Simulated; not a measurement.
# Al2CdS4: strain along the normal

Al2CdS4 (I-4, 22.109 Å³/atom and stress up to 0.01 GPa in the relaxed cell, c along z) under an equal strain ε in the (001) plane with the normal axis free, as in a coherent film. PBEsol in a plane-wave DFT program (PAW, default set), 420 eV, 9×9×9 Γ-centred mesh, Fermi-Dirac smearing 0.05 eV; ions are relaxed, or left where forces stay under 0.02 eV/Å, within the symmetry of each cell.

Here s stands for strain and y for normal strain.

| strain (%) | normal strain (%) |
|---|---|
| -1.50 | 1.75 |
| -0.75 | 0.87 |
| 0.00 | 0.00 |
| 0.75 | -0.93 |
| 1.50 | -1.87 |
| 3.00 | ? |

Fit y of the 5 rows that show it with a straight line. Means: s 0, y -0.036. About the means, the sum of products is -6.7800 and the sum of squares of s is 5.6250; the slope is their ratio. Least squares gives y = -0.036 - 1.2053·s. Residuals (row less fit): -0.022, 0.002, 0.036, 0.010, -0.026; standard error 0.029 (degrees of freedom: 3). The slope, -1.21 ± 0.01, is the elastic response of the normal axis, −2C13/C33.

Q: Estimate the missing y (s = 3.00); what did the run itself give?

A: y = -0.036 - 1.2053 × 3.00 = -3.652%. The calculation gives -3.83%, 0.178% below the prediction (3.2 % of the range of y in the table). The row lies outside the fitted rows, so this is an extrapolation. From the scatter of the fitted rows alone, a prediction at this place has a standard error of 0.049%, so the miss is 3.6 times that.

A polynomial of degree 2 through the 8 other runs of the series gives -3.81 there, so most of the miss is curvature that the fit leaves out. The relaxation started from an approximate I-4 cell with rounded lattice constants; how it stands against other phases or cation orders wasn't checked. Rows are the converged runs of the series near zero and its far end; series whose fitted rows scatter by over a few per cent of the range, as at a crossing or softening among them, aren't shown in this form, nor equations of state whose B0' disagrees with the runs' pressures. Most that stay on the fit to the last digits aren't either.
